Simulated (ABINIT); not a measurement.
# ABINIT run on GaAs (F-43m, 2 atoms in the cell): self-consistent single point

Computed with PBE, norm-conserving pseudopotentials (PseudoDojo nc-sr-05 PBE standard) (plane waves; ABINIT 10.0.3).

The input file:

```
# GaAs, PseudoDojo nc-sr-05 PBE standard
pp_dirpath "./"
pseudos "Ga.upf, As.upf"
acell 7.8426596828 7.8426596828 7.8426596828
rprim
         0.0000000000    0.7071067812    0.7071067812
         0.7071067812   -0.0000000000    0.7071067812
         0.7071067812    0.7071067812    0.0000000000
natom 2
ntypat 2
znucl 31 33
typat 1 2
xred
         0.0000000000    0.0000000000    0.0000000000
         0.2500000000    0.2500000000    0.2500000000
ecut 84 Ry
occopt 7
tsmear 0.00734986
nband 19
kptopt 1
ngkpt 7 7 7
nshiftk 1
shiftk 0 0 0
nstep 60
toldfe 1.0e-09
prtwf 0
prtden 0
enunit 1
```

Log, with long lists cut:

```
 Symmetries : space group F-4 3 m (#216); Bravais cF (face-center cubic)

 -outvars: echo values of preprocessed input variables --------
            acell      7.8426596828E+00  7.8426596828E+00  7.8426596828E+00 Bohr
             ecut      4.20000000E+01 Hartree
           enunit           1
              ixc     -101130
         kptrlatt        7    0    0      0    7    0      0    0    7
          kptrlen      5.48986178E+01
            natom           2
            nband          19
            ngfft          48      48      48
             nkpt          20
            nstep          60
             nsym          24
           ntypat           2
           occopt           7
            rprim      0.0000000000E+00  7.0710678120E-01  7.0710678120E-01
                       7.0710678120E-01 -0.0000000000E+00  7.0710678120E-01
                       7.0710678120E-01  7.0710678120E-01  0.0000000000E+00
          spgroup         216
           toldfe      1.00000000E-09 Hartree
           tsmear      7.34986000E-03 Hartree
            typat      1  2
             xred      0.0000000000E+00  0.0000000000E+00  0.0000000000E+00
                       2.5000000000E-01  2.5000000000E-01  2.5000000000E-01
            znucl       31.00000   33.00000

== DATASET  1 ==================================================================

 Real(R)+Recip(G) space primitive vectors, cartesian coordinates (Bohr,Bohr^-1):
 R(1)=  0.0000000  5.5455978  5.5455978  G(1)= -0.0901616  0.0901616  0.0901616
 R(2)=  5.5455978  0.0000000  5.5455978  G(2)=  0.0901616 -0.0901616  0.0901616
 R(3)=  5.5455978  5.5455978  0.0000000  G(3)=  0.0901616  0.0901616 -0.0901616
 Unit cell volume ucvol=  3.4109481E+02 bohr^3
 Angles (23,13,12)=  6.00000000E+01  6.00000000E+01  6.00000000E+01 degrees

 getcut: wavevector=  0.0000  0.0000  0.0000  ngfft=  48  48  48
         ecut(hartree)=     42.000   => boxcut(ratio)=   2.09792

12 -101130 2 -1 1902                          pspcod,pspxc,lmax,lloc,mmax
     nproj     2     2     2

12 -101130 2 -1 1358                          pspcod,pspxc,lmax,lloc,mmax
     nproj     2     2     2

   1.50088479E+03                                ecore*ucvol(ha*bohr**3)

_setup2: Arith. and geom. avg. npw (full set) are    4432.983    4432.970

--- !BeginCycle
solver: {iscf: 7, nstep: 60, nline: 4, wfoptalg: 0, }
tolerances: {toldfe: 1.00E-09, }
...

     iter   Etot(hartree)      deltaE(h)  residm     vres2
 ETOT  1  -179.00952313300    -1.790E+02 9.051E-01 4.021E+03
 ETOT  2  -181.93088871267    -2.921E+00 9.348E-02 5.705E+03
 ETOT  3  -182.44916137903    -5.183E-01 4.627E-02 1.015E+03
 ETOT  4  -182.51163010845    -6.247E-02 5.820E-03 4.760E+02
 ETOT  5  -182.55363492391    -4.200E-02 2.989E-03 9.298E+01
 ETOT  6  -182.56257980004    -8.945E-03 9.485E-04 1.189E+01
 ETOT  7  -182.56391069131    -1.331E-03 1.681E-04 2.239E-02
 ETOT  8  -182.56390749199     3.199E-06 6.852E-05 5.218E-02
 ETOT  9  -182.56391329361    -5.802E-06 1.696E-05 3.098E-03
 ETOT 10  -182.56391364501    -3.514E-07 1.514E-05 5.430E-07
 ETOT 11  -182.56391364531    -2.926E-10 1.707E-06 7.962E-08
 ETOT 12  -182.56391364531    -4.917E-12 1.222E-05 3.429E-09

 At SCF step   12, etot is converged :
  for the second time, diff in etot=  4.917E-12 < toldfe=  1.000E-09

 Cartesian components of stress tensor (hartree/bohr^3)
  sigma(1 1)=  1.09200725E-04  sigma(3 2)=  0.00000000E+00
  sigma(2 2)=  1.09200725E-04  sigma(3 1)=  0.00000000E+00
  sigma(3 3)=  1.09200725E-04  sigma(2 1)=  0.00000000E+00

 ----iterations are completed or convergence reached----

 reduced coordinates (array xred) for    2 atoms
       0.000000000000      0.000000000000      0.000000000000
       0.250000000000      0.250000000000      0.250000000000
 cartesian forces (eV/Angstrom) at end:
    1     -0.00000000000000    -0.00000000000000     0.00000000000000
    2      0.00000000000000     0.00000000000000    -0.00000000000000
 frms,max,avg= 2.8685817E-26 4.4942038E-26   0.000E+00  0.000E+00  0.000E+00 e/A
 length scales=  7.842659682800  7.842659682800  7.842659682800 bohr
              =  4.150156758865  4.150156758865  4.150156758865 angstroms
 Fermi (or HOMO) energy (eV) =   3.10612   Average Vxc (eV)=  -9.43709
 Eigenvalues (   eV  ) for nkpt=  20  k points:
 kpt#   1, nband= 19, wtk=  0.00292, kpt=  0.0000  0.0000  0.0000 (reduced coord)
 -32.07008  -32.07008  -32.07008  -32.06477  -32.06477  -11.62646  -11.62646  -11.62646
 -11.57350  -11.57350   -8.95862    2.72939    3.02138    3.02138    3.02138    6.72116
   6.72116    6.72116   10.28119
 prteigrs : prtvol=0 or 1, do not print more k-points.

--- !EnergyTerms
comment             : Components of total free energy in Hartree
kinetic             :  1.38860001333672E+02
hartree             :  5.96398969024091E+01
xc                  : -4.46687413480729E+01
Ewald energy        : -9.55348163079566E+01
psp_core            :  4.40019824267427E+00
local_psp           : -1.54716139955644E+02
non_local_psp       : -9.05442674405085E+01
internal            : -1.82563868573427E+02
'-kT*entropy'       : -4.50718847581571E-05
total_energy        : -1.82563913645311E+02
total_energy_eV     : -4.96781673318646E+03
band_energy         : -1.66118422045225E+01
...

-Cartesian components of stress tensor (GPa)         [Pressure= -3.2128E+00 GPa]
- sigma(1 1)=  3.21279570E+00  sigma(3 2)=  0.00000000E+00
- sigma(2 2)=  3.21279570E+00  sigma(3 1)=  0.00000000E+00
- sigma(3 3)=  3.21279570E+00  sigma(2 1)=  0.00000000E+00

 Calculation completed.
```

The run converged in 12 iterations.

The starting cell comes from a database of computed structures (which also holds hypothetical and non-ambient phases and stackings), without a prior relaxation at this level. Its lattice was rescaled by a random factor within 2.5 % of one. With a pressure of about -3 GPa the cell is away from its equilibrium volume at this level. The run gives no clean gap (levels at the Fermi energy touch, overlap or are partly filled at this smearing), which alone does not show that the compound is a metal.

Cost on one core of a shared machine: roughly 40 s.
